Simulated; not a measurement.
Density of states of NaNbO3 (P4/mbm) below the valence band maximum, PBEsol, rigid bands; cell volume 118.7 Å³.

```tsv
energy from edge (eV)	10⁻³ states/eV/cell
0.006	590
0.031	1460
0.056	2210
0.081	3110
0.106	3130
0.131	3140
0.156	3160
0.181	3180
0.206	3200
0.231	3240
0.256	3270
0.281	3310
0.319	3380
0.344	3450
0.369	3540
0.394	3670
0.419	3930
0.444	4950
0.469	16600
0.494	11800
0.519	8900
0.544	8090
0.569	7530
0.594	6880
```

Task: What effective density of states at 300 K does this give (∫ g(E) exp(−E/k_BT) dE, both spins, divided by the cell's size)?

Result: 2.7e20 cm⁻³, a density-of-states mass of 4.9 mₑ, valleys and band degeneracy included.

Spin-orbit coupling is left out; where it splits the top of the valence band, N_v and the p-type Seebeck coefficient come out somewhat high without it. Geometry: cell and atoms relaxed with PBEsol.

Formula and space group known from diffraction (Crystallography Open Database), not checked to be the room-temperature form: NaNbO3 (P4/mbm).
